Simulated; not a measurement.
Start of a relaxation of MoS2 on HfO2(111)-slab (MoS2 trigonal-prismatic (1H); layers strained to one cell):

```
CELL_PARAMETERS angstrom
      5.97553     0.00000     0.00000
     -2.98776     5.17496     0.00000
      0.00000     0.00000    31.42300
ATOMIC_POSITIONS crystal
  O  0.00000 0.00000 0.28641
  O  0.33333 0.66667 0.28641
  O  0.66667 0.33333 0.28641
  Hf 0.33333 0.33333 0.30966
  Hf 0.66667 0.00000 0.30966
  Hf 0.00000 0.66667 0.30966
  O  0.33333 0.00000 0.33290
  O  0.66667 0.66667 0.33290
  O  0.00000 0.33333 0.33290
  O  0.33333 0.33333 0.37938
  O  0.66667 0.00000 0.37938
  O  0.00000 0.66667 0.37938
  Hf 0.33333 0.00000 0.40263
  Hf 0.66667 0.66667 0.40263
  Hf 0.00000 0.33333 0.40263
  O  0.00000 0.00000 0.42587
  O  0.33333 0.66667 0.42587
  O  0.66667 0.33333 0.42587
  O  0.33333 0.00000 0.47235
  O  0.66667 0.66667 0.47235
  O  0.00000 0.33333 0.47235
  Hf 0.00000 0.00000 0.49560
  Hf 0.33333 0.66667 0.49560
  Hf 0.66667 0.33333 0.49560
  O  0.33333 0.33333 0.51884
  O  0.66667 0.00000 0.51884
  O  0.00000 0.66667 0.51884
  S  0.66667 0.83333 0.61431
  S  0.66667 0.33333 0.61431
  S  0.16667 0.83333 0.61431
  S  0.16667 0.33333 0.61431
  Mo 0.83333 0.66667 0.66395
  Mo 0.83333 0.16667 0.66395
  Mo 0.33333 0.66667 0.66395
  Mo 0.33333 0.16667 0.66395
  S  0.66667 0.83333 0.71360
  S  0.66667 0.33333 0.71360
  S  0.16667 0.83333 0.71360
  S  0.16667 0.33333 0.71360
```

The numbers are results of PBE+D3(BJ) (plane waves to 420 eV, PAW), not measurements. No spin–orbit coupling; the runs are not spin-polarised. Its k-point mesh 5×5×1, Fermi–Dirac width 0.01 eV. A dipole correction is on.

Held fixed: the whole cell; free forces relaxed under 0.02 eV/Å.

**Question.** What does it relax into, and how much energy is released?

**Answer.** The energy falls by 1.607 eV, and the end has space group P3, which the start had and the run cannot lower; the largest move of an atom within the cell is 0.360 Å (O3).

```
CELL_PARAMETERS angstrom
      5.97553     0.00000     0.00000
     -2.98776     5.17496     0.00000
      0.00000     0.00000    31.42300
ATOMIC_POSITIONS crystal
  O  0.00000 0.00000 0.27498
  O  0.33333 0.66667 0.27498
  O  0.66667 0.33333 0.27496
  Hf 0.33333 0.33333 0.30279
  Hf 0.66667 0.00000 0.30279
  Hf 0.00000 0.66667 0.30279
  O  0.33338 0.00004 0.32827
  O  0.66666 0.66662 0.32827
  O  0.99996 0.33334 0.32827
  O  0.33327 0.33332 0.37420
  O  0.66668 0.99995 0.37420
  O  0.00005 0.66673 0.37420
  Hf 0.33367 0.00039 0.39985
  Hf 0.66672 0.66633 0.39985
  Hf 0.99961 0.33328 0.39985
  O  0.00000 0.00000 0.42547
  O  0.33333 0.66667 0.42547
  O  0.66667 0.33333 0.42553
  O  0.33306 0.99980 0.47130
  O  0.66674 0.66694 0.47130
  O  0.00020 0.33326 0.47130
  Hf 0.00000 0.00000 0.49655
  Hf 0.33333 0.66667 0.49649
  Hf 0.66667 0.33333 0.49723
  O  0.33393 0.33342 0.52419
  O  0.66658 0.00051 0.52419
  O  0.99949 0.66607 0.52419
  S  0.66678 0.83201 0.61872
  S  0.66667 0.33333 0.61839
  S  0.16799 0.83477 0.61872
  S  0.16523 0.33322 0.61872
  Mo 0.83386 0.66652 0.67037
  Mo 0.83266 0.16614 0.67037
  Mo 0.33333 0.66667 0.67046
  Mo 0.33348 0.16734 0.67037
  S  0.66682 0.83294 0.72220
  S  0.66667 0.33333 0.72216
  S  0.16706 0.83388 0.72220
  S  0.16612 0.33318 0.72220
```
